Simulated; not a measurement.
## Response to strain in KNbO3

Consider KNbO$_{3}$ in the cubic perovskite structure (space group Pm-3m, No. 221).

```
CELL_PARAMETERS angstrom
      4.02662     0.00000     0.00000
      0.00000     4.02662     0.00000
      0.00000     0.00000     4.02662
ATOMIC_POSITIONS crystal
  K  0.00000 0.00000 0.00000
  Nb 0.50000 0.50000 0.50000
  O  0.00000 0.50000 0.50000
  O  0.50000 0.50000 0.00000
  O  0.50000 0.00000 0.50000
```

Cartesian axes are those of the cell as printed.

Strains are applied to the cell and any free atomic positions relax; under biaxial strain the out-of-plane vector relaxes too.

Method: PBE (PAW, scalar-relativistic without spin-orbit coupling), earlier PAW set.

Candidates:
(a) biaxial strain +1.98 %, plane normal [001], relaxed out of plane
(b) biaxial strain −0.99 %, plane normal [001], relaxed out of plane
(c) isotropic strain +5.32 %

For the base:

The band gap is 1.53 eV.

Problem. Order them by band gap, lowest first.

Solution. (c) isotropic strain +5.32 % (1.21 eV), (a) biaxial strain +1.98 %, plane normal [001], relaxed out of plane (1.43 eV), (b) biaxial strain −0.99 %, plane normal [001], relaxed out of plane (1.56 eV)

Whether these cells are dynamically stable was not tested. Many cubic perovskites are stable only at high temperature; tilts and polar distortions were not tested. This is not the structure that KNbO3 has at room temperature and ambient pressure.
